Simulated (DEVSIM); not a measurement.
Device: Ru/ZrO2/p-Ge capacitor, at 300 K.

```
layer (left to right)  material  thickness (nm)  Na (cm⁻³)
---------------------  --------  --------------  ---------
1                          ZrO2            4.60          -
2                            Ge            4100     2.1e15
```

Metal gate on the left, work function 4.7 eV. Fixed charge at the semiconductor interface 0 cm⁻² (in units of +e); no interface traps.

The device is made up for the run: typed textbook-type constants, with dimensions and the other settings drawn at random. Values at 300 K.

```tsv
parameter	ZrO2	Ge
gap (eV)	5.7	0.664
affinity (eV)	2.6	4
permittivity	25	16
Nc (cm⁻³)	-	1.04e19
Nv (cm⁻³)	-	6e18
```

Simulated with DEVSIM: 1D Poisson equation in equilibrium, Boltzmann statistics, complete ionisation; no quantum confinement or tunnelling. Metal contacts follow the ideal Schottky-Mott rule: no Fermi-level pinning, no interface dipoles.

Q: Give the band bending (positive: bands bend down) and minority sheet density.

A: 
```tsv
Vg (V)	ψs (V)	minority carriers (cm⁻²)
0	-0.196	< 1e8
0.15	-0.087	< 1e8
0.3	0.057	< 1e8
0.45	0.206	1.9e9
0.6	0.349	1.8e11
0.75	0.448	1.7e12
```
